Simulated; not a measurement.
# One system, several functionals: Al (fcc), {100} plane, cut in the gap of 2.02 Å, slip along 1/2<110>

Plane waves (420 eV; r2SCAN 500 eV), PAW. Every level runs on PBE's geometry and lattice, references too; where a level's own lattice differs, its energies carry a bias. One fault in a tilted cell, atoms relaxed along the normal alone, height held. The relaxation kept the symmetry of its start, so a lower minimum of less symmetry isn't excluded. Γ-centred 14×14×3 mesh, Fermi-Dirac smearing of 0.1 eV. Spin-orbit coupling is left out.

```tsv
level	highest fault energy of the shifts 1/6, 1/3, 1/2 and 2/3 (J/m²)	pressure of the bulk reference at PBE's lattice (GPa)	cost of a single point against PBEsol's (rough)
LDA	0.31	[?]	1
PBEsol	[?]	[?]	1
PBE	0.39	-0.1	like PBEsol
r2SCAN	0.43	-3.1	2
```

Q: Complete the blanks.

A: 
- LDA, pressure of the bulk reference at PBE's lattice (GPa): -3.3
- PBEsol, highest fault energy of the shifts 1/6, 1/3, 1/2 and 2/3 (J/m²): 0.39
- PBEsol, pressure of the bulk reference at PBE's lattice (GPa): -1.6
